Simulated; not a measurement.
Level of theory: PBE with D3(BJ) dispersion (plane waves to 420 eV, PAW).

Host crystal: anatase TiO2, with a band gap (PBE, scalar-relativistic without spin-orbit coupling).

Planar average of the electrostatic potential across the slab, in eV from the highest filled level, for O2 on the 1x1 (101) surface of anatase TiO2 (cut with top plane O), one in a 2x1 cell, started at the site 'hollow O-O-O over O at depth 4.4 Å':

(z (Å), V (eV)): (5.34, 6.77); (5.64, 6.77); (5.94, 6.77); (6.23, 6.77); (6.53, 6.77); (6.83, 6.77); (7.12, 6.77); (7.42, 6.77); (7.72, 6.76); (8.02, 6.72); (8.31, 6.63); (8.61, 6.37); (8.91, 5.52); (9.20, 3.11); (9.50, 0.49); (9.80, -3.07); (10.09, -6.29); (10.39, -9.39); (10.69, -10.96); (10.98, -9.23); (11.28, -5.43); (11.58, -1.94); (11.88, 0.21); (12.17, 2.00); (12.47, 3.17); (12.77, 2.22); (13.06, 0.12); (13.36, -2.29); (13.66, -5.54); (13.95, -9.84); (14.25, -11.77); (14.55, -9.35); (14.84, -5.07); (15.14, -1.88); (15.44, 0.33); (15.73, 2.29); (16.03, 2.89); (16.33, 1.65); (16.62, -0.09); (16.92, -2.43); (17.22, -6.13); (17.52, -9.75); (17.81, -11.04); (18.11, -8.83); (18.41, -5.66); (18.70, -2.25); (19.00, 1.05); (19.30, 3.63); (19.59, 5.83); (19.89, 6.45); (20.19, 6.61); (20.48, 6.52); (20.78, 5.85); (21.08, 4.19); (21.38, 3.17); (21.67, 3.75); (21.97, 5.40); (22.27, 6.47); (22.56, 6.71); (22.86, 6.78); (23.16, 6.81); (23.45, 6.81); (23.75, 6.82); (24.05, 6.82); (24.34, 6.82); (24.64, 6.82); (24.94, 6.82); (25.23, 6.82); (25.53, 6.82); (25.83, 6.82)

Set-up: 38 atoms, 9.4 Å thick at the start under the adsorbate (thin: gaps and levels are the slab's own); mesh 3x4x1; 0.01 eV smearing; dipole correction on; 14 atoms held, the rest relaxed; no symmetry held; spin-polarised from one start with parallel moments (other orders not tried), ending with about 2.0 μB a cell; orders that need a larger cell were not tried, no spin-orbit, no U. At the end no host atom lies within bonding distance. In D3-corrected PBE this state lies 0.06 eV over the lowest of the starts that converged ('over Ti at depth 1.4 Å').

The vacuum level lies 6.82 eV above the highest filled level over the top face and 6.77 eV above it under the bottom face.
